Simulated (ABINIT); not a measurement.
**A self-consistent single point of SrAs₂Ru₂ (I4/mmm, 5 atoms in the cell) with ABINIT**

Method: LDA (PW92), norm-conserving pseudopotentials (PseudoDojo nc-sr-04 LDA standard) (plane waves; ABINIT).

Input:

```
# Sr(AsRu)2, PseudoDojo nc-sr-04 LDA standard
pp_dirpath "./"
pseudos "Sr.upf, As.upf, Ru.upf"
acell 3*1.0
rprim
        -3.9446237612    3.9446237612   10.7723459789
         3.9446237612   -3.9446237612   10.7723459789
         3.9446237612    3.9446237612  -10.7723459789
natom 5
ntypat 3
znucl 38 33 44
typat 1 2 2 3 3
xred
         0.0000000000    0.0000000000    0.0000000000
         0.6432200000    0.6432200000    0.0000000000
         0.3567800000    0.3567800000    0.0000000000
         0.2500000000    0.7500000000    0.5000000000
         0.7500000000    0.2500000000    0.5000000000
ecut 44
ixc 7
occopt 7
tsmear 0.05 eV
nband 46
kptopt 1
ngkpt 6 6 6
nshiftk 1
shiftk 0 0 0
nstep 100
tolvrs 1.0e-10
prtwf 0
prtden 0
```

Log, with long lists cut:

```
 Symmetries : space group I4/m m m (#139); Bravais tI (body-center tetrag.)

 -outvars: echo values of preprocessed input variables --------
            acell      1.0000000000E+00  1.0000000000E+00  1.0000000000E+00 Bohr
             ecut      4.40000000E+01 Hartree
              ixc           7
         kptrlatt        6    0    0      0    6    0      0    0    6
          kptrlen      4.73354851E+01
            natom           5
            nband          46
            ngfft          75      75      75
             nkpt          30
            nstep         100
             nsym          16
           ntypat           3
           occopt           7
            rprim     -3.9446237612E+00  3.9446237612E+00  1.0772345979E+01
                       3.9446237612E+00 -3.9446237612E+00  1.0772345979E+01
                       3.9446237612E+00  3.9446237612E+00 -1.0772345979E+01
          spgroup         139
           tolvrs      1.00000000E-10
           tsmear      1.83746627E-03 Hartree
            typat      1  2  2  3  3
             xred      0.0000000000E+00  0.0000000000E+00  0.0000000000E+00
                       6.4322000000E-01  6.4322000000E-01  0.0000000000E+00
                       3.5678000000E-01  3.5678000000E-01  0.0000000000E+00
                       2.5000000000E-01  7.5000000000E-01  5.0000000000E-01
                       7.5000000000E-01  2.5000000000E-01  5.0000000000E-01
            znucl       38.00000   33.00000   44.00000

== DATASET  1 ==================================================================

 Exchange-correlation functional for the present dataset will be:
  LDA: Perdew-Wang 92 LSD fit to Ceperley-Alder data - ixc=7
 Citation for XC functional:
  J.P.Perdew and Y.Wang, PRB 45, 13244 (1992)

 Real(R)+Recip(G) space primitive vectors, cartesian coordinates (Bohr,Bohr^-1):
 R(1)= -3.9446238  3.9446238 10.7723460  G(1)=  0.0000000  0.1267548  0.0464151
 R(2)=  3.9446238 -3.9446238 10.7723460  G(2)=  0.1267548  0.0000000  0.0464151
 R(3)=  3.9446238  3.9446238-10.7723460  G(3)=  0.1267548  0.1267548  0.0000000
 Unit cell volume ucvol=  6.7047325E+02 bohr^3
 Angles (23,13,12)=  1.42048706E+02  1.42048706E+02  5.47554400E+01 degrees

 getcut: wavevector=  0.0000  0.0000  0.0000  ngfft=  75  75  75
         ecut(hartree)=     44.000   => boxcut(ratio)=   2.04301

12 -1012 2 -1 1812                            pspcod,pspxc,lmax,lloc,mmax
     nproj     2     2     2

12 -1012 2 -1 1326                            pspcod,pspxc,lmax,lloc,mmax
     nproj     2     2     2

12 -1012 2 -1 1548                            pspcod,pspxc,lmax,lloc,mmax
     nproj     2     2     2

   7.84306063E+03                                ecore*ucvol(ha*bohr**3)

_setup2: Arith. and geom. avg. npw (full set) are    9347.264    9347.259

--- !BeginCycle
solver: {iscf: 7, nstep: 100, nline: 4, wfoptalg: 0, }
tolerances: {tolvrs: 1.00E-10, }
...

     iter   Etot(hartree)      deltaE(h)  residm     vres2
 ETOT  1  -446.65234243088    -4.467E+02 1.192E+00 4.735E+03
 ETOT  2  -447.01082634271    -3.585E-01 4.641E-02 4.251E+04
 ETOT  3  -448.53746191588    -1.527E+00 1.710E-02 2.820E+03
 ETOT  4  -448.55341207731    -1.595E-02 8.025E-03 2.244E+03
 ETOT  5  -448.60093446557    -4.752E-02 6.984E-03 7.183E+01
 ETOT  6  -448.60611869216    -5.184E-03 7.350E-03 1.604E+01
   [... 3 lines left out ...]
 ETOT 10  -448.60690005961    -8.823E-08 2.477E-03 8.220E-05
 ETOT 11  -448.60690006127    -1.658E-09 1.508E-03 5.007E-06
 ETOT 12  -448.60690006142    -1.484E-10 1.029E-03 2.555E-08
 ETOT 13  -448.60690006142     1.819E-12 8.654E-04 6.083E-10
 ETOT 14  -448.60690006142    -2.274E-13 9.204E-04 1.391E-11

 At SCF step   14       vres2   =  1.39E-11 < tolvrs=  1.00E-10 =>converged.

 Cartesian components of stress tensor (hartree/bohr^3)
  sigma(1 1)=  1.91542391E-04  sigma(3 2)=  0.00000000E+00
  sigma(2 2)=  1.91542391E-04  sigma(3 1)=  0.00000000E+00
  sigma(3 3)=  1.69402026E-04  sigma(2 1)=  0.00000000E+00

 ----iterations are completed or convergence reached----

 reduced coordinates (array xred) for    5 atoms
       0.000000000000      0.000000000000      0.000000000000
       0.643220000000      0.643220000000      0.000000000000
       0.356780000000      0.356780000000      0.000000000000
       0.250000000000      0.750000000000      0.500000000000
       0.750000000000      0.250000000000      0.500000000000
 cartesian forces (eV/Angstrom) at end:
    1     -0.00000000000000     0.00000000000000    -0.00000000000000
    2     -0.00000000000000    -0.00000000000000     0.12551235051680
    3     -0.00000000000000     0.00000000000000    -0.12551235051680
    4     -0.00000000000000     0.00000000000000     0.00000000000000
    5      0.00000000000000     0.00000000000000     0.00000000000000
 frms,max,avg= 4.5830630E-02 1.2551235E-01   0.000E+00  0.000E+00  0.000E+00 e/A
 length scales=  1.000000000000  1.000000000000  1.000000000000 bohr
              =  0.529177208590  0.529177208590  0.529177208590 angstroms
 Fermi (or HOMO) energy (hartree) =   0.35082   Average Vxc (hartree)=  -0.43290
 Eigenvalues (hartree) for nkpt=  30  k points:
 kpt#   1, nband= 46, wtk=  0.00463, kpt=  0.0000  0.0000  0.0000 (reduced coord)
  -2.30123   -2.29984   -1.20936   -1.20936   -1.20146   -1.20146   -1.19868   -1.19690
  -0.96874   -0.96874   -0.96856   -0.96853   -0.96853   -0.96850   -0.96820   -0.96818
  -0.96793   -0.96785   -0.95234   -0.29256   -0.29256   -0.29164   -0.11386   -0.06135
   0.13420    0.18165    0.18165    0.19406    0.20912    0.24023    0.24023    0.30956
   0.31797    0.34092    0.34472    0.34472    0.38211    0.39083    0.41664    0.45561
   0.45561    0.51146    0.51798    0.52752    0.56294    0.56664
      occupation numbers for kpt#   1
   2.00000    2.00000    2.00000    2.00000    2.00000    2.00000    2.00000    2.00000
   2.00000    2.00000    2.00000    2.00000    2.00000    2.00000    2.00000    2.00000
   2.00000    2.00000    2.00000    2.00000    2.00000    2.00000    2.00000    2.00000
   2.00000    2.00000    2.00000    2.00000    2.00000    2.00000    2.00000    2.00000
   2.00000    2.00000    2.00000    2.00000    0.00000    0.00000    0.00000    0.00000
   0.00000    0.00000    0.00000    0.00000    0.00000    0.00000
 prteigrs : prtvol=0 or 1, do not print more k-points.

--- !EnergyTerms
comment             : Components of total free energy in Hartree
kinetic             :  2.27235520932684E+02
hartree             :  1.31426471461989E+02
xc                  : -8.92884158928416E+01
Ewald energy        : -2.64897781751886E+02
psp_core            :  1.16977979246644E+01
local_psp           : -3.82988063339285E+02
non_local_psp       : -8.17923358223457E+01
internal            : -4.48606806487021E+02
'-kT*entropy'       : -9.35743968122298E-05
total_energy        : -4.48606900061418E+02
total_energy_eV     : -1.22072145598159E+04
band_energy         : -4.11082479756195E+01
...

-Cartesian components of stress tensor (GPa)         [Pressure= -5.4182E+00 GPa]
- sigma(1 1)=  5.63537074E+00  sigma(3 2)=  0.00000000E+00
- sigma(2 2)=  5.63537074E+00  sigma(3 1)=  0.00000000E+00
- sigma(3 3)=  4.98397885E+00  sigma(2 1)=  0.00000000E+00

 Calculation completed.
```

The run converged in 14 iterations.

The starting cell comes from a database of computed structures (which also holds hypothetical and non-ambient phases and stackings), without a prior relaxation at this level. Spin polarisation is off. With a pressure of about -5 GPa the cell is away from its equilibrium volume at this level.

Cost on one core of a shared machine: roughly 10 min.
